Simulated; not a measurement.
Base system: SrHfO₃ in the cubic perovskite structure (space group Pm-3m, No. 221; a = 4.106 Å). Axes: x, y, z lie along the cube axes.

Structures relaxed with PBEsol (PAW; 420 eV plane waves; without spin-orbit coupling).

Base:

Simulated powder pattern, Cu Kα1, λ = 1.54056 Å (kinematic, ideal powder, no thermal factors, no anomalous dispersion; the 8 strongest lines at most, above 2 %, up to 2θ = 90°):

```json
[
 {"2θ (°)": "21.63", "I/Imax (%)": "22", "hkl": "(100)"},
 {"2θ (°)": "30.77", "I/Imax (%)": "100", "hkl": "(110)"},
 {"2θ (°)": "44.08", "I/Imax (%)": "30", "hkl": "(200)"},
 {"2θ (°)": "49.61", "I/Imax (%)": "10", "hkl": "(210)"},
 {"2θ (°)": "54.72", "I/Imax (%)": "42", "hkl": "(211)"},
 {"2θ (°)": "64.10", "I/Imax (%)": "19", "hkl": "(220)"},
 {"2θ (°)": "72.78", "I/Imax (%)": "18", "hkl": "(310)"},
 {"2θ (°)": "89.17", "I/Imax (%)": "23", "hkl": "(321)"}
]
```

After one change:

Simulated powder pattern, Cu Kα1, λ = 1.54056 Å (kinematic, ideal powder, no thermal factors, no anomalous dispersion; the 8 strongest lines at most, above 2 %, up to 2θ = 90°):

```tsv
2θ (°)	I/Imax (%)
21.46	22
30.53	51
30.70	100
43.73	30
44.22	15
54.37	42
54.69	21
63.94	19
```

What was done to the base?
(A) biaxial strain −4.77 %, plane normal [111], relaxed out of plane
(B) tensor shear ε_xy = −2.56 %
(C) tensor shear ε_yz = −0.48 %
(D) biaxial strain +0.76 %, plane normal [001], relaxed out of plane

D, biaxial strain +0.76 %, plane normal [001], relaxed out of plane. Its volume per atom is 14.01 Å³ against 13.84 Å³, and its space group is P4/mmm (No. 123).

Stability against distortions was not tested. Many cubic perovskites are stable only at high temperature; tilts and polar distortions were not tested.
